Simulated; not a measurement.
Take SnTe in the rock salt structure (space group Fm-3m, No. 225; a = 6.409 Å) as the base. Axes: x, y, z lie along the cube axes.

Structures relaxed with Kohn–Sham DFT with the PBE functional, run with PAW and 420 eV plane waves, spin-orbit coupling left out.

Base:

Simulated powder pattern, Mo Kα, λ = 0.71073 Å (kinematic, ideal powder, no thermal factors, no anomalous dispersion; the 8 strongest lines at most, above 2 %, up to 2θ = 40°):

```json
[
 {"2θ (°)": "12.73", "I/Imax (%)": "100", "hkl": "(200)"},
 {"2θ (°)": "18.05", "I/Imax (%)": "81", "hkl": "(220)"},
 {"2θ (°)": "22.15", "I/Imax (%)": "31", "hkl": "(222)"},
 {"2θ (°)": "25.63", "I/Imax (%)": "15", "hkl": "(400)"},
 {"2θ (°)": "28.71", "I/Imax (%)": "43", "hkl": "(420)"},
 {"2θ (°)": "31.52", "I/Imax (%)": "32", "hkl": "(422)"},
 {"2θ (°)": "36.56", "I/Imax (%)": "9.7", "hkl": "(440)"},
 {"2θ (°)": "38.86", "I/Imax (%)": "20", "hkl": "(442)"}
]
```

Now apply this change: tensile biaxial strain of 2.50 % in the plane normal to [001], as in epitaxy on a mismatched substrate; the out-of-plane cell vector and the atoms relax.

Question: How do the reflections move or split?

Answer: 
Simulated powder pattern, Mo Kα, λ = 0.71073 Å (kinematic, ideal powder, no thermal factors, no anomalous dispersion; the 8 strongest lines at most, above 2 %, up to 2θ = 40°):

| 2θ (°) | d (Å) | I/Imax (%) | hkl |
|---|---|---|---|
| 12.42 | 3.285 | 100 | (200) |
| 12.75 | 3.200 | 47 | (002) |
| 17.60 | 2.323 | 41 | (220) |
| 17.84 | 2.292 | 79 | (202) |
| 21.80 | 1.880 | 45 | (222) |
| 28.00 | 1.469 | 22 | (420) |
| 28.15 | 1.461 | 21 | (402) |
| 30.88 | 1.335 | 32 | (422) |

The indices refer to the base's conventional cell; one index is shown for lines that coincide. The space group is now I4/mmm (No. 139).

Whether these cells are dynamically stable was not tested.
